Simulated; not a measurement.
Base system: KI in the rock salt structure (space group Fm-3m, No. 225; a = 7.182 Å). Axes: x, y, z lie along the cube axes.

Method: DFT with PBE, PAW potentials and a 420 eV plane-wave cutoff, without spin-orbit coupling.

For the base:

```
Quantity   Result
--------  -------
Band gap  3.86 eV
```

The change: uniaxial strain ε_zz = −2.50 %, all other strain components held at zero, atoms relaxed at fixed cell.

Q: What happens to the stress?

A: The stress (xx, yy, zz, yz, xz, xy; compression positive) amounts to (0.10, 0.10, 0.72, 0.00, 0.00, 0.00) GPa.

Q: What happens to the band gap?

A: The band gap increases by 0.05 eV (3.86 eV → 3.91 eV).

Q: What does the calculation give for the energy relative to the base after the change?

A: The energy goes up by 2.5 meV/atom.

Spin-orbit coupling, missing from the scalar runs, can matter with I. Whether these cells are dynamically stable was not tested.
